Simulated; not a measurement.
## CaSe, response to strain

Take CaSe in the rock salt structure (space group Fm-3m, No. 225; a = 5.958 Å) as the base. Axes: x, y, z lie along the cube axes.

Strains are applied to the cell and any free atomic positions relax.

Method: PBE, PAW, cutoff 420 eV, no spin-orbit coupling.

Notes on the quantities. energy relative to the base: free energy F.

```tsv
uniaxial strain ε_zz (%)	energy relative to the base (meV/atom)
-3	8.8
-2.5	6.0
-2	3.8
-1.5	?
-1	0.9
-0.5	0.2
0	0.0
```

Question: Fit ΔE = Aε² + Bε³ (ε in %) to the rows shown and predict the withheld row.

Answer: Least squares on the printed values gives A = 0.881 and B = -0.032 meV/atom (largest residual 0.0 meV/atom); this predicts 2.1 meV/atom, and the run gives 2.1 meV/atom, in agreement.

No phonon test of stability was made.
